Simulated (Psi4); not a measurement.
Psi4 1.11, PBE/def2-svp: W(S)2(OMe)(SH) (C[O][W](=[S])(=[S])[SH]), 10 atoms. The geometry is a generated start, not checked to be a minimum at this level.

```
Item                                                  Value
--------------------------  -------------------------------
task                                                 energy
method                                                  pbe
basis                                              def2-svp
memory                                                 3 GB
maxiter                                                 100
keys of the molecule block                      symmetry c1
scf_type                                       df (default)
guess                        auto, which took SAD (default)
scf_initial_accelerator                     adiis (default)
e_convergence                               1e-06 (default)
d_convergence                               1e-06 (default)
dft_radial_points                              75 (default)
dft_spherical_points                          302 (default)
effective core potentials   those of the basis set, past Kr
basis functions                                         134
grid points                                          215354
```

```xyz
10

W      0.2184     1.0337     0.5596
S      1.4272     2.5926    -0.3636
S      1.0390     0.6834     2.5501
O      0.1011    -0.4586    -0.4311
C      0.2732    -1.6097    -1.1864
H      0.0664    -1.3985    -2.2456
H      1.3110    -1.9597    -1.0832
H     -0.4094    -2.3971    -0.8331
S     -1.8554     2.0916     0.9581
H     -2.1714     1.4222     2.0751
```

Charge 0 and multiplicity 1 are set for this test and not shown to be the ground state.

One run each on 2 threads. Values of diis_max_vecs tried: 3, 6, 10 (default), 20.

Problem. Which value of diis_max_vecs needs the fewest SCF iterations, and what happens away from it?

Solution. Fewest SCF iterations, within one of each other: 6 with 13, 10 (default) with 12, 20 with 12. The run ends without SCF convergence in 100 iterations at 3.

```csv
diis_max_vecs,SCF iterations,end
3,100,no convergence
6,13,same solution
10 (default),12,same solution
20,12,same solution
```
